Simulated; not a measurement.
For cubic perovskite TlCdF₃, PBE (plane waves, PAW) gives:

```
Item                                 Result
-----------------------------  ------------
lattice parameter a                 4.489 Å
bulk modulus B0                    56.7 GPa
cohesive energy                3.26 eV/atom
band gap at the measured cell       3.79 eV
```

### Question
What does r²SCAN (plane waves, PAW) give for the same quantities?

### Answer

- lattice constant a: 4.409 Å (decreases by 1.8 %)
- bulk modulus: 69.7 GPa (grows by 23 %)
- cohesive energy: 3.41 eV/atom (rises by 0.15 eV/atom)
- band gap at the measured cell: 4.28 eV (goes up by 0.49 eV)

Changes are worked out from the printed values.

Unless a cell is named, each level is at its own relaxed cell (PBE 18.09, r²SCAN 17.14 Å³/atom).

Levels without +SOC leave out spin–orbit coupling, which shifts energies and cells of such heavy elements.

Spin–orbit coupling is included only where a level's name says +SOC; with heavier elements it mostly lowers gaps and can invert bands. Density-functional gaps are differences of (generalised) Kohn–Sham levels.

The program's density-functional and Hartree–Fock values are scalar-relativistic unless marked +SOC, with PAW data made under PBE.
